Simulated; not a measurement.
Base system: BeTe in the zinc blende structure (space group F-43m, No. 216; a = 5.664 Å).

(Cell as relaxed with PBE.)

Levels (PAW): PBE (420 eV, no spin-orbit coupling); PBEsol (420 eV, spin-orbit coupling left out).

Each level relaxes its own structure.

```tsv
base	PBE	PBEsol
volume per atom	22.71 Å³	22.00 Å³
lattice parameter a	5.664 Å	5.604 Å
band gap	2.03 eV	1.84 eV
```

Perturbation: every Te is replaced by Co, then cell and atoms are relaxed.

```csv
quantity,PBE,PBEsol
shortest interatomic distance,2.037 Å,?
largest site moment,0.91 μB,?
band gap,zero,?
```

Task: What does PBEsol give?

Result: 
- shortest interatomic distance, PBEsol: 2.007 Å
- largest site moment, PBEsol: 0.86 μB
- band gap, PBEsol: zero

PBE's shortest interatomic distance lies 0.030 Å above PBEsol's (1.5 %); PBE's largest site moment lies 0.057 μB above PBEsol's; the two agree on the band gap. Neither level is exact; PBEsol is the comparison here, not a measurement.

The magnetic state is the one reached from the starting moments; the real material's order can differ, and small cells can't hold many antiferromagnetic ones. Spin-orbit coupling, missing from the scalar runs, can matter with Te. No phonon test of stability was made. As relaxed here, BeCo is a hypothetical phase, not in the database extracts checked.
